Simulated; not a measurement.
K2S, response to strain

Start from K₂S in the anti-fluorite structure (space group Fm-3m, No. 225; a = 7.462 Å). Axes: x, y, z lie along the cube axes.

Strains are applied to the cell and any free atomic positions relax; under biaxial strain the out-of-plane vector relaxes too.

Calculations: plane-wave PAW DFT at the PBE level (unnamed code 420 eV), no spin-orbit coupling.

| biaxial strain, plane normal [001], relaxed out of plane (%) | out-of-plane strain (%) |
|---|---|
| 0 | 0.00 |
| 0.5 | -0.26 |
| 1 | -0.57 |
| 1.5 | -0.86 |
| 2 | ? |
| 2.5 | -1.40 |
| 3 | -1.66 |

Task: Fit ε⊥ = −νε + γε² (strains in %) to the rows shown and predict the withheld row.

Result: Least squares on the printed values gives ν = 0.58 (the biaxial Poisson response) and γ = 0.007 (largest residual 0.03 %); this predicts -1.12 %, and the run gives -1.13 %, in agreement.

Whether these cells are dynamically stable was not tested.
